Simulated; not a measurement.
Band-edge transport in semiconductors and insulators: ZnS (F-43m) under several functionals (unnamed code with spin-orbit coupling). The PBE cell:

```yaml
crystal:
  lattice:
    - [0.00000, 2.72183, 2.72183]
    - [2.72183, 0.00000, 2.72183]
    - [2.72183, 2.72183, 0.00000]
  atoms:
    - { symbol: Zn, position: [0.00000, 0.00000, 0.00000] }
    - { symbol: S, position: [0.25000, 0.25000, 0.25000] }
```

```tsv
Functional	cell relaxed with	volume (Å³/atom)	band gap	electron conductivity mass	hole conductivity mass	Seebeck coefficient, n-type 1e19 cm⁻³
PBE	PBE	20.16	1.99 eV	0.179 mₑ	0.92 mₑ	-104 μV/K
PBEsol	PBEsol	19.21	2.06 eV	0.179 mₑ	0.84 mₑ	-104 μV/K
r2SCAN	r2SCAN	19.58	[?]	[?]	[?]	[?]
```

Given the cheaper levels, estimate the r2SCAN row.


- r2SCAN, band gap: 2.68 eV
- r2SCAN, electron conductivity mass: 0.20 mₑ
- r2SCAN, hole conductivity mass: 0.87 mₑ
- r2SCAN, Seebeck coefficient, n-type 1e19 cm⁻³: -116 μV/K

For the band gap, PBE gives 1.99 eV and r2SCAN 2.68 eV: PBE lies 26 % below.

Masses are for dilute carriers at 300 K, harmonic means over directions unless an axis is named. Seebeck coefficients are for the stated density at 300 K, with one relaxation time for all states and whether or not that doping can be reached.
